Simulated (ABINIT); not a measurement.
# Pressure against volume in wurtzite ZnS (space group 186) (ABINIT, LDA)

```
CELL_PARAMETERS angstrom
      3.67143     0.00000     0.00000
     -1.83571     3.17955     0.00000
      0.00000     0.00000     6.01653
ATOMIC_POSITIONS crystal
  Zn 0.33333 0.66667 0.00000
  Zn 0.66667 0.33333 0.50000
  S  0.33333 0.66667 0.37500
  S  0.66667 0.33333 0.87500
```

Method of the run: LDA (PW92), norm-conserving pseudopotentials (PseudoDojo nc-sr-04 LDA standard) (plane waves; ABINIT). Settings: pseudos = [Zn.upf, S.upf]; ecut = 55 Ha; occopt = 3; tsmear = 0.00036749 Ha; ngkpt = 8 8 5; nshiftk = 1; shiftk = 0 0 0; potentials = PseudoDojo nc-sr-04 LDA standard; nband = 34; kptopt = 1; nstep = 80; tolvrs = 1e-11. The cell above is the first row's. The rows scale it uniformly. In all rows fractional positions and the k mesh are held.

```
V (Å^3/atom)  P (GPa)
------------  -------
17.5585          5.48
17.9402          3.22
18.3219          1.20
18.7036         -0.60
19.0853         -2.21
19.4670         -3.66
19.8487         -4.94
20.2304         -6.09
20.6121             ?
```

Question: Using a cubic, estimate the missing P at V = 20.6121 from the other rows, showing the fit.

Answer: With u = V - 18.9, the rows have u = -1.3415, -0.9598, -0.5781, -0.1964, 0.1853, 0.5670, 0.9487, 1.3304. Least squares gives P = -1.456 - 4.2144·u + 0.6298·u² - 0.0608·u³. Residuals (row less fit): 0.002, -0.003, -0.003, 0.004, 0.006, -0.006, -0.001, 0.001; standard error 0.005 (degrees of freedom: 4). The fitted pressure is zero at V0 = 18.57, where dP/dV = -4.648, so B0 = -V0·dP/dV = 86.3 GPa. At the withheld row, u = 1.7121, so P = -1.456 - 4.2144 × 1.7121 + 0.6298 × 1.7121² - 0.0608 × 1.7121³ = -7.130 GPa. The calculation gives -7.12 GPa, 0.010 GPa above the prediction (0.1 % of the range of P in the table). The row lies outside the fitted rows, so this is an extrapolation. From the scatter of the fitted rows alone, a prediction at this place has a standard error of 0.013 GPa, so the miss is 0.7 times that.

Carrying the step between the two nearest rows on in a straight line would have given -7.24, off by 0.12; series whose last step already gives the withheld value aren't shown. The scan was laid around a cell of about the measured size, scaled by a guess for this functional; axis ratios and inner coordinates come from that cell. This is the high-temperature polymorph. The runs keep the symmetry of the cell, so they don't test it for distortions. The shape of the cell and the inner coordinates aren't relaxed, so V0 and B0 belong to this uniform scaling; a relaxed crystal lies no higher in energy and is usually softer (forces reach 0.04 eV/Å in these rows). Cutoffs and mesh are single choices, not tested for convergence of this quantity. Series with a scatter that would blur these digits, or in which a gap closes, are not shown.
